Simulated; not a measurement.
A structure of InS on InS (facing atoms over hollows or bridges; InS a predicted or substrate-bound sheet, here free) off equilibrium:

```xyz
8
Lattice="3.8734 0.0000 0.0000 -1.9367 3.3545 0.0000 0.0000 0.0000 31.7000" Properties=species:S:1:pos:R:3 pbc="T T T"
S      1.9367     1.1182     9.0000
In     0.0000     2.2363    10.1900
In     0.0000     2.2363    13.0100
S      1.9367     1.1182    14.2000
S      1.6139     2.7954    17.5000
In    -0.3228     1.6772    18.6900
In    -0.3228     1.6772    21.5100
S      1.6139     2.7954    22.7000
```

The numbers are results of PBE+D3(BJ) (plane waves to 420 eV, PAW), not measurements. No spin–orbit coupling. Its k-point mesh 9×9×1, Fermi–Dirac width 0.01 eV. A dipole correction is on.

Problem. What forces act on the atoms (eV/Å, in the order given)?

Solution. 
| atom | Fx | Fy | Fz |
|---|---|---|---|
| S1 | 0.000 | -0.001 | -0.029 |
| In2 | 0.000 | -0.002 | 0.138 |
| In3 | 0.004 | 0.007 | -0.095 |
| S4 | -0.001 | -0.030 | 0.054 |
| S5 | 0.001 | 0.030 | -0.055 |
| In6 | -0.004 | -0.007 | 0.095 |
| In7 | 0.000 | 0.002 | -0.138 |
| S8 | 0.000 | 0.001 | 0.029 |
